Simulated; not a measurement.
Output of an unnamed-code run (abridged):

```
WARN dft: RAYON_NUM_THREADS=1 ignored (pool sized by the plan → 1); use --threads N
Pseudopotentials: kind: paw
Pseudopotential: Rb, paw, valence charge 9
Pseudopotential: Cu, paw, valence charge 19
Pseudopotential: F, paw, valence charge 7
Crystal: 9 atoms, lattice volume = 147.547 Å³
Basis set: ecut = 420 eV, 2891 PW (Γ)
Bands: 49, of which v1, the nominal top of the filled ones, is band 40 counted from 1 (39 counted from 0)
Symmetry: 48 space group operations
Space group: Fm-3m (ITA 225), of the structure as read, at distance tolerance 5.3e-5 Å
Magnetic group: BNS 225.116 (UNI 1618), of the structure as read, at distance tolerance 5.3e-5 Å
k-points: 29 of 512
PAW frozen core: Rb, regenerated for the run's functional, and the local potential with it
PAW frozen core: Cu, regenerated for the run's functional, and the local potential with it
PAW frozen core: F, regenerated for the run's functional, and the local potential with it
Initial density: superposition of atomic densities (chi_scale 0.1, normalization cell, long waves kept (reshape's long-wave potential 0.01 eV rms))
Starting moments: Σ|m| = 1 μB on 1 of 9 sites
Initial wavefunctions: pseudopotential atomic-orbital guess
Eigensolver: davidson
Functional: x = slater, c = lda
SCF iter   1: F=—  HF=-17670.029952 eV  |F-HF|=—  |Δ(HF+E_count)|=         —  Δρ=1.14e-1 (↑7.34e-2 ↓1.14e-1)  dr2=3.72e1  dr2_m=1.66e0  M=0.400 μB ∫|m|=0.410 μB  β_m=0.30  ethr=3.10e-3  ⟨swp⟩=7.3  Hψ=11898  notcnv=0  defer=28
all-band conjugate gradients solve this SCF's bands
preconditioner: auto → Kerker (q_TF=auto, 2.459 Å⁻¹)
spin=Collinear: Kerker preconditioning applied to the charge; magnetization (m = ρ↑ − ρ↓) channel mixes plain (no charge-response kernel on spin).
SCF iter   2: F=—  HF=-17663.285062 eV  |F-HF|=—  |Δ(HF+E_count)|=    6.74e0  S|Δr|=    0.00e0  Δρ=3.75e-2 (↑3.44e-2 ↓3.75e-2)  dr2=7.41e0  dr2_m=1.00e-1  M=1.000 μB ∫|m|=1.012 μB  β_m=0.30  ethr=3.10e-3  ⟨swp⟩=3.4  Hψ=6454  notcnv=0  defer=124
spin-set hold released at iteration 2 (site moments show no strong build)
   [... lines left out ...]
SCF iter  11: F=—  HF=-17660.755055 eV  |F-HF|=—  |Δ(HF+E_count)|=   3.91e-6  S|Δr|=    0.00e0  Δρ=1.09e-4 (↑6.76e-5 ↓1.09e-4)  dr2=5.49e-5  dr2_m=7.93e-7  M=1.000 μB ∫|m|=1.057 μB  β_m=0.99  ethr=1.37e-6  ⟨swp⟩=1.8  Hψ=2846  notcnv=0  defer=132
SCF iter  12: F=—  HF=-17660.755045 eV  |F-HF|=—  |Δ(HF+E_count)|=   9.42e-6  S|Δr|=    0.00e0  Δρ=1.51e-5 (↑1.39e-5 ↓1.51e-5)  dr2=1.95e-6  dr2_m=9.48e-9  M=1.000 μB ∫|m|=1.057 μB  β_m=1.00  ethr=6.95e-8  ⟨swp⟩=2.0  Hψ=3703  notcnv=0  defer=132
SCF iter  13: F=—  HF=-17660.755046 eV  |F-HF|=—  |Δ(HF+E_count)|=   6.89e-7  S|Δr|=    0.00e0  Δρ=9.34e-6 (↑8.68e-6 ↓9.34e-6)  dr2=4.69e-7  dr2_m=1.11e-9  M=1.000 μB ∫|m|=1.057 μB  β_m=1.00  ethr=2.47e-9  ⟨swp⟩=2.7  Hψ=4258  notcnv=0  defer=132
SCF iter  14: F=-17660.755046 eV  HF=-17660.755046 eV  |F-HF|=4.13e-9  |Δ(HF+E_count)|=   8.44e-8  S|Δr|=    0.00e0  Δρ=1.34e-6 (↑1.34e-6 ↓1.31e-6)  dr2=8.01e-9  dr2_m=4.76e-11  M=1.000 μB ∫|m|=1.057 μB  ethr=1.27e-10  ⟨swp⟩=12.7  Hψ=14151  notcnv=0
SCF 1 converged in 14 iterations: F = -17660.755046 eV  dr2 = 8.01e-9
Stability not checked (fill_not_monotonic)
SCF converged after 14 iterations
Magnetization: 1.0000 μB (40.0000 up, 39.0000 down)
Absolute magnetization: 1.0568 μB (∫|ρ↑−ρ↓|, with the PAW one-centre terms)
Spin contamination: 0.0029 ħ² per cell (⟨S²⟩ above its minimum at these occupations)
Per-site moments (μB) at R_I (Å): [(-2.22406005169893e-5, 1.2283462515809538), (-2.224060051741985e-5, 1.2283462515809536), (0.4806217067898187, 0.7540922870249999), (0.07883910631044994, 0.7540922870249999), (0.07883910631044998, [...]
Free energy (F): -17660.755046 eV
Harris-Foulkes:  -17660.755046 eV  (|F-HF|=4.13e-9)
Internal energy: -17660.751683 eV  (E = F + TS)
E sigma→0 (E₀):  -17660.753925 eV
Entropy (-TS):   -0.003363 eV (-0.374 meV/atom)
Fermi energy:    1.822726 eV
--- Per-component energies (eV) ---
  E_band       = -1048.492515
  E_kinetic    = 1903.812740
  E_local      = -12455.909318  (includes V_loc(G=0)·N_el)
  E_nonlocal   = 1180.404148
  E_hartree    = 5101.102788
  E_xc         = -813.551007
  E_vxc        = -991.942218  (∫ρ·V_xc dr)
  E_paw        = -7739.523526  (= ΣΔE_a)
  E_vpaw       = -887.065777  (= ΣTr[D̂ρ^β])
  E_aug_tail   = 0.012064  (compensation charges beyond the density's cutoff)
  E_ewald      = -4838.771261
  E_core_change = 1.671689  (= ΣΔE_core)
  E_smearing   = -0.003363  (= −TS)
  E_closure    = 0.000000  (closes the sum)
  Σ components = -17660.755046   (vs F -17660.755046, Δ=0.00e0)
--- Forces (eV/Å), atoms counted from 1 ---
  atom   1  Rb     0.00000000    -0.00000000     0.00000000
  atom   2  Rb     0.00000000     0.00000000    -0.00000000
  atom   3  Cu    -0.00000000     0.00000000    -0.00000000
  atom   4  F     -0.33027980    -0.00000000     0.00000000
  atom   5  F      0.33027980     0.00000000    -0.00000000
  atom   6  F      0.00000000    -0.33027980     0.00000000
  atom   7  F     -0.00000000     0.33027980     0.00000000
   [... lines left out ...]
--- Stress (GPa, compression-positive) ---
       -3.366282       0.000000      -0.000000
        0.000000      -3.366282       0.000000
        0.000000       0.000000      -3.366282
  P = ⅓ Tr σ = -3.3663 GPa (-33.663 kbar)
  The stress holds the Pulay correction. Without it, at fixed plane waves, as pw.x and ABINIT print it: P = -4.0957 GPa
--- Band table (eV; the first three rows and the last of 58) ---
  k-point 0 ↑: bands = ["-111.8629", "-69.5958", "-69.5958", "-69.5958", "-21.0420", "-20.8928", "-19.3566", "-18.7792", "-18.7792", "-18.7792", "-18.6485", "-18.6485", "-5.5046", "-5.5046", "-5.5046", "-5.1190", "-5.1190", "-5.1190", "-3.8630", [...]
  k-point 1 ↑: bands = ["-111.8629", "-69.5958", "-69.5958", "-69.5958", "-21.0326", "-20.8951", "-19.3652", "-18.7826", "-18.7773", "-18.7773", "-18.6508", "-18.6508", "-5.4800", "-5.4800", "-5.4504", "-5.1217", "-5.1217", "-5.0973", "-3.8670", [...]
  k-point 2 ↑: bands = ["-111.8629", "-69.5958", "-69.5958", "-69.5958", "-21.0075", "-20.9027", "-19.3863", "-18.7908", "-18.7725", "-18.7725", "-18.6569", "-18.6569", "-5.4142", "-5.4142", "-5.3084", "-5.1334", "-5.1334", "-5.0452", "-3.8776", [...]
  k-point 28 ↓: bands = ["-111.2161", "-68.9725", "-68.9725", "-68.9725", "-20.9318", "-20.9318", "-19.2948", "-18.6478", "-18.6200", "-18.6200", "-18.5205", "-18.5007", "-5.2382", "-5.1780", "-5.1453", "-5.1453", "-4.9898", "-4.9285", "-3.4334", [...]
```

The structure:

```
CELL_PARAMETERS angstrom
      0.00000     4.19405     4.19405
      4.19405     0.00000     4.19405
      4.19405     4.19405     0.00000
ATOMIC_POSITIONS crystal
  Rb 0.25000 0.25000 0.25000
  Rb 0.75000 0.75000 0.75000
  Cu 0.00000 0.00000 0.00000
  F  0.78206 0.21794 0.21794
  F  0.21794 0.78206 0.78206
  F  0.21794 0.78206 0.21794
  F  0.78206 0.21794 0.78206
  F  0.21794 0.21794 0.78206
  F  0.78206 0.78206 0.21794
```
Moments meant for the start (each program seeds them in its own way; μB, in the order of the atoms Rb Rb Cu F F F F F F): 0.0 0.0 1.0 0.0 0.0 0.0 0.0 0.0 0.0.

Write an input that gives this output.

Other spellings and defaults could give the same log, and not every line can be read from it. The input that was run (DFT, LDA (PW92), plane waves, default PAW files made with PBE):

Unnamed-code input:
```yaml
# Rb2CuF6
crystal:
  lattice:
    - [0.000000, 4.194050, 4.194050]
    - [4.194050, 0.000000, 4.194050]
    - [4.194050, 4.194050, 0.000000]
  atoms:
    - { symbol: Rb, position: [0.250000, 0.250000, 0.250000] }
    - { symbol: Rb, position: [0.750000, 0.750000, 0.750000] }
    - { symbol: Cu, position: [0.000000, 0.000000, 0.000000], spin: 1.0 }
    - { symbol: F, position: [0.782060, 0.217940, 0.217940] }
    - { symbol: F, position: [0.217940, 0.782060, 0.782060] }
    - { symbol: F, position: [0.217940, 0.782060, 0.217940] }
    - { symbol: F, position: [0.782060, 0.217940, 0.782060] }
    - { symbol: F, position: [0.217940, 0.217940, 0.782060] }
    - { symbol: F, position: [0.782060, 0.782060, 0.217940] }
basis:
  ecutwfc: 420.0
kpoints:
  mp_grid: { grid: [8, 8, 8] }
hamiltonian:
  xc: lda
  pseudopotentials: { kind: paw }
magnetization:
  spin_polarized: true
scf:
  occupations: { method: cold, width: 0.05 }
output:
  forces: true
  eigenvalues: true
  stress: true
```

The starting cell comes from a database of computed structures (which also holds hypothetical and non-ambient phases and stackings), without a prior relaxation at this level. With one magnetic atom in the cell only a parallel order is possible. With a pressure of about -3 GPa the cell is away from its equilibrium volume at this level. The unnamed code's pressure includes its estimate of the finite-basis (Pulay) stress. Without the estimate this run gives -4.10 GPa.

The unnamed code is an electronic-structure program.
